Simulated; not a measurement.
**Pressure series in KNbO3**

Take KNbO3 in the cubic perovskite structure (space group Pm-3m, No. 221; a = 3.9962 Å) as the base.

Cell and atoms are relaxed at each pressure.

Level of theory: r2SCAN, PAW, cutoff 500 eV, spin-orbit coupling left out.

Candidates:
(a) pressure 50 GPa
(b) pressure 7 GPa
(c) pressure 15 GPa
(d) pressure 100 GPa

Before the change:

* **Band gap**: 1.95 eV

Task: Order them by band gap, lowest first.

Result: (b) pressure 7 GPa (2.03 eV), (c) pressure 15 GPa (2.10 eV), (a) pressure 50 GPa (2.34 eV), (d) pressure 100 GPa (2.53 eV)

Load acts through the strain it causes; cell and atoms are relaxed under it. Stability against distortions was not tested. No other phases were tried under pressure. Many cubic perovskites are stable only at high temperature; tilts and polar distortions were not tested. This is not the structure that KNbO3 has at room temperature and ambient pressure.
